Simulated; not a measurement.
Take CsPbBr$_{3}$ in the cubic perovskite structure (space group Pm-3m, No. 221; a = 5.8721 Å) as the base. Axes: x, y, z lie along the cube axes.

It is then changed as follows: uniaxial strain ε_xx = −1.33 %, all other strain components held at zero; the atoms relax in the strained cell.

Levels (PAW): PBEsol (420 eV, without spin-orbit coupling); r2SCAN (500 eV, spin-orbit coupling left out).

The geometry is relaxed with PBEsol.

- PBEsol pressure: 0.31 GPa
- PBEsol lowest conduction level above the VBM at special points: A 1.34 eV; R 1.91 eV; M 1.95 eV; X 2.45 eV
- PBEsol gap character: direct at A

With r2SCAN at the same geometry, the pressure rises by 0.80 GPa (0.31 GPa → 1.11 GPa); the lowest conduction level above the VBM at special points becomes A 1.80 eV; R 2.35 eV; M 2.39 eV; X 2.88 eV (PBEsol: A 1.34 eV; R 1.91 eV; M 1.95 eV; X 2.45 eV); the gap character remains direct at A.

Single points use the geometry relaxed with PBEsol. Their cutoffs differ, which shifts pressures a little. Spin-orbit coupling, missing from the scalar runs, can matter with Pb. Whether these cells are dynamically stable was not tested. Many cubic perovskites are stable only at high temperature; tilts and polar distortions were not tested. This is not the structure that CsPbBr3 has at room temperature and ambient pressure. k-point labels follow each cell's own Brillouin zone.
